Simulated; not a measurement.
Ge2Sb2Te5, pressure series

The reference is Ge$_{2}$Sb$_{2}$Te$_{5}$ in the Kooi stacking, Te-Sb-Te-Ge-Te-Ge-Te-Sb-Te (space group P-3m1, No. 164; a = 4.2936 Å, c = 17.6359 Å). Other stackings of the same layers can have other gaps.

Cell and atoms are relaxed at each pressure.

The values are results of plane-wave PAW DFT at the PBE level (unnamed code 420 eV), scalar-relativistic without spin-orbit coupling, earlier PAW set, not measurements.

Computed cases, in order: 0 GPa (base); pressure 0.9 GPa; pressure 2.1 GPa; pressure 4.5 GPa; pressure 9 GPa; pressure 15 GPa; pressure 22.5 GPa; pressure 30 GPa.

Question: Between which two neighbouring cases does the band gap open or close?

Answer: Between pressure 2.1 GPa (0.15 eV) and pressure 4.5 GPa (zero). The whole series: 0 GPa (base): 0.53 eV; pressure 0.9 GPa: 0.30 eV; pressure 2.1 GPa: 0.15 eV; pressure 4.5 GPa: zero; pressure 9 GPa: zero; pressure 15 GPa: zero; pressure 22.5 GPa: zero; pressure 30 GPa: zero.

A case with no gap was solved on a k-mesh chosen for an insulator, which is coarse for it. Spin-orbit coupling, missing from the scalar runs, can matter with Sb and Te. Load acts through the strain it causes; cell and atoms are relaxed under it. Stability against distortions was not tested. Competing high-pressure phases were not computed. The final runs are not spin-polarised. A zero or small gap of Ge2Sb2Te5 under pressure 0.9 GPa, Ge2Sb2Te5 under pressure 2.1 GPa, Ge2Sb2Te5 under pressure 4.5 GPa and Ge2Sb2Te5 under pressure 9 GPa can be the functional's error rather than a property of the material.
